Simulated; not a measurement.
**The (100) surface of cubic HfO2 (a high-symmetry phase, unstable at 0 K and held by its symmetry) in its 1x1 cell (cut with top plane Hf, bottom plane Hf), relaxed from an ideal cut (the real face may reconstruct), outermost plane spacing 1.27 Å in the ideal cut (one of several cuts of this face), with 1 Hf a cell over the bulk's ratio, from a spin-polarised start**

Level of theory: PBE (plane waves to 420 eV, PAW).

Model: 16-atom slab, Hf6O10, 12.7 Å thick at the start, 7x7x1 mesh, Fermi-Dirac 0.025 eV, dipole correction, all atoms relaxed; start symmetry kept, larger cells not searched; spin-polarised from one start with parallel moments (other orders not tried), no spin-orbit, no U. The starting moment vanished.

| Property | Result |
|---|---|
| ionisation potential (bulk valence edge below the top vacuum level) | 8.30 eV |
| electron affinity (the ionisation potential less the bulk band gap) | 4.55 eV |
| energy released by relaxation | 0.19 eV |
| magnetic moment of the cell | 0.00 μB |
| cost | roughly 8 core-minutes |
